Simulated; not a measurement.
A bare Cu wire along [110], 35 atoms a period, stretched and compressed along its axis from its relaxed period of 2.521 Å, atoms relaxed at each length.

Method: PBE (plane waves to 420 eV, PAW). Mesh 1×1×24. No spin polarisation. Isolated but for its images some 11 Å away. An idealised model, cut from the bulk lattice. Symmetry and one short period hold its shape; lower forms weren't sought. Buckling under compression is shut out by symmetry and the short period. Energies are free energies at a Fermi–Dirac width of 0.05 eV, from the unstrained cell.

```
strain (%)  energy (meV a period)  axial force (nN)
----------  ---------------------  ----------------
-3.0                         +249            -11.30
-1.5                          [?]               [?]
0.0                             0             +0.04
+1.5                          +51             +4.18
+3.0                          [?]               [?]
+6.0                         +644            +11.00
```

Q: Fill in the missing entries.

A: 
- -1.5, energy (meV a period): +58
- -1.5, axial force (nN): -5.15
- +3.0, energy (meV a period): +189
- +3.0, axial force (nN): +7.43
